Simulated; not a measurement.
System: MgF2 (Pa-3, No. 205, 12 atoms in the cell; start mp-1746; a measured phase of this formula has another space group). Method: PBEsol (plane waves, PAW).

Numerical settings: plane-wave cutoff 520 eV, 8×8×8 k mesh, Fermi–Dirac smearing 0.01 eV, scalar-relativistic PAW data made under PBE.

Cell (relaxed at this level):

```
MgF2
1.0
    4.95364     0.00000     0.00000
    0.00000     4.95364     0.00000
    0.00000     0.00000     4.95364
Mg F
4 8
Direct
  0.00000   0.50000   0.50000
  0.50000   0.50000   0.00000
  0.50000   0.00000   0.50000
  0.00000   0.00000   0.00000
  0.34007   0.15993   0.84007
  0.65993   0.84007   0.15993
  0.15993   0.84007   0.34007
  0.84007   0.15993   0.65993
  0.84007   0.34007   0.15993
  0.15993   0.65993   0.84007
  0.65993   0.65993   0.65993
  0.34007   0.34007   0.34007
```

Task: Give the computed band gap.

Result: 
- band gap = 6.82 eV (on the SCF k mesh)

Note: the relaxation could not lower the start's symmetry, so the cell can be a saddle point above a distorted one.

Computed values are for the static lattice.

A start named mp-… is a Materials Project structure, which need not be a measured phase.
